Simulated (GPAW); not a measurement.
Input and output of a self-consistent single point for TiSi2 (Fddd, 6 atoms in the cell) (GPAW).

Method: PBE, GPAW PAW datasets PBE (gpaw-data 1.0.1) (plane waves; GPAW).

The change in words: lattice scaled by 0.98. Reference geometry:
```xyz
6
Lattice="0.0000 4.2081 4.3567 2.4421 0.0000 4.3567 2.4421 4.2081 0.0000" Properties=species:S:1:pos:R:3 pbc="T T T"
Ti     2.4421     4.2081     4.3567
Ti     3.6631     6.3121     6.5350
Si     2.4421     7.0480     4.3567
Si     2.4421     1.3682     4.3567
Si     1.2210     3.4723     2.1783
Si     1.2210     0.7358     2.1783
```

Reference input (self-consistent single point, DFT PBE, plane waves, GPAW PAW datasets PBE (gpaw-data 1.0.1)): mode = pw; ecut = 800 eV; xc = PBE; kpts = 7 7 7; mesh shift (steps) = 0 0 0; occupations.name = methfessel-paxton; occupations.width = 0.05 eV; occupations.order = 0; nbands = -12; convergence.density = 1e-05 e/electron; symmetry.symmorphic = false; symmetry.tolerance = 0.0005. This run's input differs from it in these lines:

```diff
@@ -5,5 +5,5 @@
 atoms = Atoms(['Ti', 'Ti', 'Si', 'Si', 'Si', 'Si'],
-              cell=[[0.000000, 4.208100, 4.356684],
-                    [2.442079, 0.000000, 4.356684],
-                    [2.442079, 4.208100, 0.000000]],
+              cell=[[0.000000, 4.123938, 4.269550],
+                    [2.393237, 0.000000, 4.269550],
+                    [2.393237, 4.123938, 0.000000]],
               scaled_positions=[[0.500000, 0.500000, 0.500000],
```

The program printed (abridged):

```
     iter     time        total  log10-change:
                         energy   eigst   dens
iter:   1 --:--:--   -38.414423
iter:   2 --:--:--   -38.506905   -0.68  -1.22
iter:   3 --:--:--   -38.495279   -1.05  -1.23
iter:   4 --:--:--   -38.523925   -2.18  -1.79
iter:   5 --:--:--   -38.305305   -1.65  -1.78
iter:   6 --:--:--   -38.380011   -2.40  -2.02
iter:   7 --:--:--   -38.311048   -2.42  -2.01
iter:   8 --:--:--   -38.303053   -2.78  -2.43
iter:   9 --:--:--   -38.302706c  -3.58  -2.66
iter:  10 --:--:--   -38.304606c  -4.01  -2.72
iter:  11 --:--:--   -38.301772c  -3.40  -2.71
iter:  12 --:--:--   -38.301861c  -4.14  -3.47
iter:  13 --:--:--   -38.301830c  -5.39  -3.57
   [... 4 lines left out ...]
iter:  18 --:--:--   -38.301801c  -5.51  -3.82
iter:  19 --:--:--   -38.301801c  -6.56  -4.20
iter:  20 --:--:--   -38.301801c  -7.03  -4.25
iter:  21 --:--:--   -38.301800c  -7.01  -4.53
iter:  22 --:--:--   -38.301801c  -7.56c -4.65
iter:  23 --:--:--   -38.301801c  -8.54c -4.77
iter:  24 --:--:--   -38.301800c  -7.73c -5.00
iter:  25 --:--:--   -38.301800c  -9.32c -5.68c
Converged after 25 iterations.

Dipole moment: (-3.195226, -5.505896, -5.700303) |e|*Ang

Energy contributions relative to reference atoms: (reference = -77993.405564)

Kinetic:        +40.202765
Potential:      -32.319867
External:        +0.000000
XC:             -46.108835
Entropy (-ST):   -0.003023
Local:           -0.074350
SIC:             +0.000000
--------------------------
Free energy:    -38.303312
Extrapolated:   -38.301800

Showing only first 2 kpts
 Kpt  Band  Eigenvalues  Occupancy
  0    18      7.91823    2.00000
  0    19      8.35012    2.00000
  0    20      8.78115    2.00000
  0    21     11.77504    0.00000

  1    18      8.92074    2.00000
  1    19      9.02989    2.00000
  1    20      9.15413    2.00000
  1    21     11.56638    0.00000

Fermi level: 9.69963

No gap
   [... lines left out ...]
  0 Ti    0.00000    0.00000    0.00000
  1 Ti    0.00000    0.00000    0.00000
  2 Si   -0.00000   -0.01726   -0.00000
  3 Si    0.00000    0.01726   -0.00000
  4 Si   -0.00000    0.01726   -0.00000
  5 Si    0.00000   -0.01726    0.00000

Stress tensor:
    -0.014630     0.000000     0.000000
     0.000000    -0.004049     0.000000
     0.000000     0.000000    -0.017392
Stress (GPa, Voigt): [-2.344  -0.6487 -2.7865  0.      0.      0.    ]
```

The run converged in 25 iterations. GPAW prints stress with tension positive. Against the reference run the free energy drops by 12.0 meV/atom, the pressure goes from -6.18 to 1.93 GPa and the largest force goes from 0.011 to 0.017 eV/Å. The full log also holds: “site-packages/gpaw/utilities/gpts.py:44: UserWarning: Initial realspace grid (40,32,32) inconsistent with symmetries.”.

The starting cell comes from a database of computed structures (which also holds hypothetical and non-ambient phases and stackings), without a prior relaxation at this level. Its lattice was rescaled by a random factor within 2.5 % of one. For this run, on top of that: lattice scaled by 0.98. Spin polarisation is off.

Cost on one core of a shared machine: roughly 10 min.
